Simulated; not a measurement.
Starting geometry of a relaxation of a model of amorphous Sn$_{10}$In$_{10}$Bi$_{10}$Zn$_{10}$Ga$_{10}$, as a machine-learned potential (CHGNet) left it. It is a model cell: composition and starting density were chosen by hand, and all elements were melted together.

```
CELL_PARAMETERS angstrom
     10.85011     0.00000     0.00000
      0.00000    10.85011     0.00000
      0.00000     0.00000    10.85011
ATOMIC_POSITIONS crystal
  Sn 0.11019 0.86541 0.29270
  Sn 0.81126 0.14475 0.50535
  Sn 0.50417 0.07702 0.04760
  Sn 0.80064 0.12092 0.00721
  Sn 0.27416 0.87541 0.94308
  Sn 0.77745 0.28372 0.24766
  Sn 0.86086 0.44964 0.46261
  Sn 0.09293 0.06001 0.07243
  Sn 0.61559 0.01184 0.33193
  Sn 0.21396 0.80062 0.63197
  In 0.59064 0.35465 0.90887
  In 0.97674 0.75753 0.04820
  In 0.08962 0.13601 0.49311
  In 0.73425 0.69116 0.32506
  In 0.32709 0.02188 0.41562
  In 0.00169 0.18076 0.76213
  In 0.10296 0.34438 0.28131
  In 0.18757 0.59842 0.95089
  In 0.77339 0.53685 0.09860
  In 0.50655 0.22125 0.55411
  Bi 0.39297 0.52258 0.75815
  Bi 0.28099 0.29480 0.94538
  Bi 0.44025 0.81050 0.19056
  Bi 0.91584 0.84364 0.52323
  Bi 0.31012 0.08798 0.73506
  Bi 0.98189 0.36932 0.01049
  Bi 0.53913 0.50511 0.47006
  Bi 0.23769 0.39193 0.53912
  Bi 0.98606 0.49650 0.72687
  Bi 0.49552 0.36239 0.20059
  Zn 0.33461 0.56673 0.16767
  Zn 0.55758 0.01908 0.79759
  Zn 0.66742 0.69510 0.59774
  Zn 0.64238 0.93242 0.58418
  Zn 0.72840 0.42456 0.68321
  Zn 0.45656 0.80360 0.49539
  Zn 0.88441 0.74027 0.78812
  Zn 0.10271 0.61014 0.22422
  Zn 0.90660 0.03313 0.24826
  Zn 0.71308 0.19608 0.74604
  Ga 0.29912 0.17593 0.19664
  Ga 0.75937 0.87931 0.14068
  Ga 0.04326 0.91990 0.80694
  Ga 0.29973 0.65535 0.39403
  Ga 0.46261 0.80172 0.73805
  Ga 0.80011 0.97057 0.77435
  Ga 0.68957 0.61352 0.82592
  Ga 0.52607 0.60490 0.01291
  Ga 0.62527 0.82687 0.94194
  Ga 0.07255 0.61137 0.46934
```

Calculation: PBE, scalar-relativistic without spin-orbit coupling (plane waves to 420 eV, PAW). Sampling: one k-point at (1/4, 1/4, 1/4); Fermi-Dirac width 0.1 eV; no spin polarisation. The cell may change its volume and shape.

Cut-offs for bonds: Sn-Sn 3.26 Å, Sn-In 3.48 Å, Sn-Bi 3.54 Å, Sn-Zn 3.22 Å, Sn-Ga 3.22 Å, In-In 3.52 Å, In-Bi 3.58 Å, In-Zn 3.22 Å, In-Ga 3.26 Å, Bi-Bi 3.46 Å, Bi-Zn 3.32 Å, Bi-Ga 3.34 Å, Zn-Zn 3.02 Å, Zn-Ga 3.02 Å, Ga-Ga 3.02 Å.

Problem. What does the relaxation do?

Solution. The energy falls by 112 meV/atom in 35 steps, and the largest force component goes from 0.51 to 0.023 eV/Å. The run converged. The volume changes by -0.4 %, to 1272.0 Å³ (the energy change holds a step of up to some meV/atom where a fresh plane-wave basis is taken at the new cell). The cell also shears clearly out of its cubic shape: off-diagonal components of its vectors grow from zero to as much as 0.72 Å. Part or all of this shear may come from the sampling: one k-point is coarse for a metal, and at (1/4, 1/4, 1/4) it singles out one body diagonal of the cube. A denser mesh could give another shape and other atomic shifts. Stress components of up to 0.1 GPa stay. Mean coordination at one set of cut-offs (metal atoms count anions alone where O, N, F or Cl are present): Sn 5.90 to 6.60, In 6.80 to 7.70, Bi 6.90 to 7.20, Zn 6.80 to 7.10, Ga 6.80 to 6.40.

Problem. Which 6 atoms move most, and how (Å, apart from the cell's own change and a common shift)?

Solution. 
```
atom     dx     dy     dz
----  -----  -----  -----
Bi22   1.41   0.13  -0.10
Zn39   0.60   1.11   0.63
Bi24  -1.16   0.26  -0.63
In11   1.05   0.45   0.41
Zn40  -0.73  -0.31   0.81
In19   1.01   0.34  -0.33
```
